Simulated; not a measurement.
**A self-consistent single point of Li2Se (Fm-3m, 3 atoms in the cell) with the unnamed code**

Method of the run: LDA (PW92), default PAW files made with PBE (plane waves; the unnamed code).

Input as run:

Unnamed-code input:
```yaml
crystal:
  lattice:
    - [0.00000000, 2.98500000, 2.98500000]
    - [2.98500000, 0.00000000, 2.98500000]
    - [2.98500000, 2.98500000, 0.00000000]
  atoms:
    - { symbol: Li, position: [0.25000000, 0.25000000, 0.25000000] }
    - { symbol: Li, position: [0.75000000, 0.75000000, 0.75000000] }
    - { symbol: Se, position: [0.00000000, 0.00000000, 0.00000000] }
basis:
  ecutwfc: 30.9 Ry
kpoints:
  mp_grid: { grid: [7, 7, 7] }
hamiltonian:
  xc: lda
  pseudopotentials: { kind: paw }
scf:
  occupations: { method: fermi_dirac, width: 0.0007 Ry }
output:
  forces: true
  eigenvalues: true
  stress: true
```

Log, with long lists cut:

```
WARN dft: RAYON_NUM_THREADS=1 ignored (pool sized by the plan → 1); use --threads N
Pseudopotentials: kind: paw
Pseudopotential: Li, paw, valence charge 3
Pseudopotential: Se, paw, valence charge 16
Crystal: 3 atoms, lattice volume = 53.194 Å³
Basis set: ecut = 420.4159175005146 eV, 1037 PW (Γ)
Bands: 15, of which v1, the nominal top of the filled ones, is band 11 counted from 1 (10 counted from 0)
Symmetry: 48 space group operations
Space group: Fm-3m (ITA 225), of the structure as read, at distance tolerance 3.8e-5 Å
k-points: 20 of 343
PAW frozen core: Se, regenerated for the run's functional, and the local potential with it
Initial density: superposition of atomic densities (neutral atoms: chi_scale 0, normalization atom), corrected by the library's trained network
Initial wavefunctions: pseudopotential atomic-orbital guess
Eigensolver: davidson
Functional: x = slater, c = lda
SCF iter   1: F=—  HF=-5790.453821 eV  |F-HF|=—  |Δ(HF+E_count)|=         —  Δρ=5.38e-3  dr2=5.35e-3  ethr=1.77e-3  ⟨swp⟩=5.8  Hψ=1408  notcnv=0
all-band conjugate gradients solve this SCF's bands
preconditioner: auto → none
SCF iter   2: F=—  HF=-5790.444882 eV  |F-HF|=—  |Δ(HF+E_count)|=   8.94e-3  Δρ=2.24e-3  dr2=1.05e-3  ethr=2.43e-5  ⟨swp⟩=2.0  Hψ=660  notcnv=0
SCF iter   3: F=—  HF=-5790.443438 eV  |F-HF|=—  |Δ(HF+E_count)|=   1.44e-3  Δρ=5.02e-4  dr2=1.51e-4  ethr=4.75e-6  ⟨swp⟩=2.0  Hψ=600  notcnv=0
SCF iter   4: F=—  HF=-5790.443353 eV  |F-HF|=—  |Δ(HF+E_count)|=   8.49e-5  Δρ=1.20e-4  dr2=5.43e-6  ethr=6.88e-7  ⟨swp⟩=2.0  Hψ=599  notcnv=0
SCF iter   5: F=—  HF=-5790.443352 eV  |F-HF|=—  |Δ(HF+E_count)|=   1.19e-6  Δρ=1.24e-5  dr2=7.77e-8  ethr=2.47e-8  ⟨swp⟩=2.0  Hψ=409  notcnv=0
SCF iter   6: F=-5790.443352 eV  HF=-5790.443352 eV  |F-HF|=1.70e-8  |Δ(HF+E_count)|=   1.24e-7  Δρ=2.39e-6  dr2=2.80e-9  ethr=3.53e-10  ⟨swp⟩=4.8  Hψ=1208  notcnv=0
SCF 1 converged in 6 iterations: F = -5790.443352 eV  dr2 = 2.80e-9
SCF converged after 6 iterations
Free energy (F): -5790.443352 eV
Harris-Foulkes:  -5790.443352 eV  (|F-HF|=1.70e-8)
Internal energy: -5790.443352 eV  (E = F + TS)
E sigma→0 (E₀):  -5790.443352 eV
Fermi energy:    4.779100 eV
--- Per-component energies (eV) ---
  E_band       = -590.744974
  E_kinetic    = 164.914128
  E_local      = -3011.760331  (includes V_loc(G=0)·N_el)
  E_nonlocal   = -655.989732
  E_hartree    = 1424.273906
  E_xc         = -126.163917
  E_vxc        = -127.940043  (∫ρ·V_xc dr)
  E_paw        = -1863.547670  (= ΣΔE_a)
  E_vpaw       = 191.483297  (= ΣTr[D̂ρ^β])
  E_aug_tail   = -0.000481  (compensation charges beyond the density's cutoff)
  E_ewald      = -1724.386618
  E_core_change = 2.217362  (= ΣΔE_core)
  E_smearing   = -0.000000  (= −TS)
  E_closure    = -0.000000  (closes the sum)
  Σ components = -5790.443352   (vs F -5790.443352, Δ=0.00e0)
--- Forces (eV/Å), atoms counted from 1 ---
  atom   1  Li    -0.00000000     0.00000000     0.00000000
   [... zero for the other atoms too ...]
  max |Σ_I F_I| component: 1.85e-17 eV/Å
--- Stress (GPa, compression-positive) ---
       -2.090536      -0.000000      -0.000000
        0.000000      -2.090536      -0.000000
       -0.000000      -0.000000      -2.090536
  P = ⅓ Tr σ = -2.0905 GPa (-20.905 kbar)
  The stress holds the Pulay correction. Without it, at fixed plane waves, as pw.x and ABINIT print it: P = -2.1052 GPa
--- Band table (eV; the first three rows and the last of 20) ---
  k-point 0: bands = ["-42.4911", "-42.4911", "-42.4911", "-42.4866", "-42.4866", "-40.3549", "-40.3259", "-8.1835", "3.3149", "3.3149", "3.3149", "6.5777", "8.8054", "8.8054", "8.8054"]
  k-point 1: bands = ["-42.4912", "-42.4911", "-42.4911", "-42.4866", "-42.4866", "-40.3534", "-40.3271", "-8.1206", "2.4726", "3.1914", "3.1914", "7.1816", "9.0976", "9.0976", "9.3068"]
  k-point 2: bands = ["-42.4913", "-42.4910", "-42.4910", "-42.4866", "-42.4866", "-40.3491", "-40.3307", "-7.9699", "1.2066", "2.9519", "2.9519", "7.8830", "9.3667", "9.3667", "10.3816"]
  k-point 19: bands = ["-42.4914", "-42.4912", "-42.4909", "-42.4866", "-42.4866", "-40.3400", "-40.3387", "-7.7096", "1.1333", "1.3155", "1.8778", "8.0699", "9.8666", "11.2213", "11.7993"]
```

The run converged in 6 iterations.

The starting cell has typed, rounded lattice constants, without a prior relaxation at this level. Its lattice was rescaled by up to half a per cent. The unnamed code's pressure includes its estimate of the finite-basis (Pulay) stress.
